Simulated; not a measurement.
# Ag: alloy series

Take Ag in the fcc (Cu type) structure (space group Fm-3m, No. 225; a = 4.1486 Å) as the base.

The other end (x = 1) is Cu in the fcc (Cu type) structure (space group Fm-3m, No. 225): 11.96 Å³/atom, gap zero.

Cu replaces a fraction x of Ag; each row is one arrangement (x, atoms in the cell, starting space group or random), fully relaxed.

Level of theory: PBE, spin-orbit coupling left out.

Notes on the quantities. mixing energy: to 0.01 eV only: unlike meshes or grids; deviation of the volume from the linear: Vegard-type) interpolation.

```tsv
change	mixing energy	shortest interatomic distance	density	deviation of the volume from the linear
base	–	2.933 Å	10.03 g/cm³	–
x(Cu) = 0.25, 4 atoms, Cmmm	+0.08 eV/atom	2.852 Å	9.75 g/cm³	+0.7 %
x(Cu) = 0.75, 4 atoms, Pmmm	+0.08 eV/atom	2.506 Å	9.18 g/cm³	+0.5 %
x(Cu) = 0.75, 4 atoms, P4/mmm	+0.07 eV/atom	2.523 Å	9.19 g/cm³	+0.4 %
```

Each cell is one ordered arrangement of few atoms, which overstates ordering effects compared with a random alloy. No phonon test of stability was made. The final runs are not spin-polarised.
